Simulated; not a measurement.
Input:

```xyz
14
Lattice="4.3744 0.0000 0.0000 0.0000 6.1863 0.0000 0.0000 0.0000 28.1232" Properties=species:S:1:pos:R:3 pbc="T T T"
As     3.2808     3.1958     7.2431
In     1.0936     1.8965     7.9881
As     5.4680     6.0803     9.7171
In     3.2808     4.5276     9.5821
As     7.6552     9.2165    11.8450
In     5.4680     7.6574    11.9021
As     9.8424    12.2777    14.0616
In     7.6552    10.7290    14.0616
As    12.0296    15.4028    16.2782
In     9.8424    13.8438    16.2211
As    14.2168    18.4530    18.4060
In    12.0296    16.9003    18.5411
As    16.4040    21.7547    20.8801
In    14.2168    20.4555    20.1351
```

No spin polarisation.

The values are results of PBE (PAW, no spin-orbit coupling), not measurements. Γ-centred 8×6×1 mesh, Fermi–Dirac width 0.05 eV. The cell is a slab with vacuum along z.

Question: Predict the valence-band top at Γ, band gap, gap character and layer's space group.

Answer: 
- Valence-band top at Γ (three highest levels, from the VBM): 0.00, -0.14, -0.30 eV
- Band gap: 0.39 eV
- Gap character: direct at Γ
- Layer's space group (with vacuum): Pmm2 (No. 25)

No phonon test of stability was made. The cell was made from InAs in the zinc blende structure (space group F-43m, No. 216) by this change: a free-standing slab of 7 layers (14 atoms, 2 a layer) is cut normal to [110], with 15 Å of vacuum and the in-plane cell held at bulk.
